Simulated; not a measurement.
A bare Nb wire along [111], 7 atoms a period, relaxed period 2.710 Å, atoms relaxed at each strain.

| strain | energy (meV a period) | axial force (nN) |
|---|---|---|
| -0.015 | +20.6 | -1.72 |
| +0.015 | +19.2 | +1.38 |

Method: PBE (plane waves to 420 eV, PAW). Mesh 1×1×22. No spin polarisation, so a magnetic state wasn't tested. Isolated but for its images some 11 Å away. An idealised model, cut from the bulk lattice. It keeps the symmetry and period of its start, so it need not be a minimum against all distortions. Values not marked SOC lack spin–orbit coupling. Buckling under compression is shut out by symmetry and the short period. Energies are free energies at a Fermi–Dirac width of 0.05 eV, from the unstrained cell.

Largest distance between nuclei across the axis 5.2 Å.

Q: Work out the axial stiffness dF/dε in two ways, and what it means for a modulus.

A: From the forces: (+1.38 − (-1.72))/0.030 = 103 nN. From the energies: (E₊ + E₋)/(ε² c) = 0.0398 eV/(0.015² × 2.710 Å) = 65.3 eV/Å = 105 nN. The two agree to within 2 %. A modulus needs an area, which is a convention at this size: a disc as wide as the nuclei (5.2 Å) gives 485 GPa, one 2.5 Å wider 221 GPa.
